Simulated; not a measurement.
SrO (Fm-3m), PBEsol, rigid bands: band gap 3.20 eV, N_c = 3.39e19 cm⁻³ and N_v = 2.53e20 cm⁻³ at 300 K, conductivity masses of 0.509 mₑ (electrons) and 1.33 mₑ (holes). Take k_BT = 0.02585 eV.

Task: What thermal injection velocity √(2k_BT/πm) limits a ballistic channel?

Result: 7.54e6 cm/s for electrons and 4.67e6 cm/s for holes, a ratio of √(m_h/m_e) = 1.62, for dilute carriers.

Task: A film of it is 5 nm thick. Estimate the confinement energies in an infinite well.

Result: ħ²π²/(2m t²) = 0.376 eV·nm²/(m/mₑ × t²) gives 29.6 meV for electrons and 11.3 meV for holes, so the gap would widen to about 3.24 eV. Finite barriers and nonparabolic bands lower this, and with several valleys or bands the heaviest mass along the normal sets the lowest level, not this average.

Task: Find the intrinsic carrier density and the intrinsic Fermi level.

Result: n_i = √(N_c N_v) exp(−E_g/2k_BT) = 9.26e19 × exp(−61.89) = 1.2e-7 cm⁻³. The level lies (k_BT/2) ln(N_v/N_c) = 26 meV from mid-gap (positive towards the conduction band). Each 0.1 eV added to the gap lowers n_i by a factor of 6.9.

Rigid, parabolic bands with the computed gap; masses take one relaxation time for all states. Spin-orbit coupling is left out; where it splits the top of the valence band, N_v and the p-type Seebeck coefficient come out somewhat high without it.
